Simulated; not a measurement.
A structure of TaSe2 on TaSe2 on TaSe2 (TaSe2 trigonal-prismatic (1H); facing Se atop Se, which symmetry holds and which is mostly a maximum against sliding) off equilibrium:

```
CELL_PARAMETERS angstrom
      3.43743     0.00000     0.00000
     -1.71871     2.97690     0.00000
      0.00000     0.00000    34.28000
ATOMIC_POSITIONS crystal
  Se 0.66667 0.33333 0.26254
  Ta 0.33333 0.66667 0.31155
  Se 0.66667 0.33333 0.36056
  Se 0.66667 0.33333 0.45099
  Ta 0.00000 0.00000 0.50000
  Se 0.66667 0.33333 0.54901
  Se 0.66667 0.33333 0.63944
  Ta 0.33333 0.66667 0.68845
  Se 0.66667 0.33333 0.73746
```

Computed with PBE+D3(BJ) (plane waves to 420 eV, PAW). Spin–orbit coupling is left out; the runs are not spin-polarised. Its k-point mesh 15×15×1, Fermi–Dirac width 0.05 eV. A dipole correction is on.

Task: What forces act on the atoms (eV/Å, in the order given)?

Result: 
```
atom     Fx     Fy      Fz
----  -----  -----  ------
Se1   0.000  0.000  -0.160
Ta2   0.000  0.000   0.282
Se3   0.000  0.000  -0.478
Se4   0.000  0.000   0.387
Ta5   0.000  0.000   0.000
Se6   0.000  0.000  -0.387
Se7   0.000  0.000   0.478
Ta8   0.000  0.000  -0.282
Se9   0.000  0.000   0.160
```
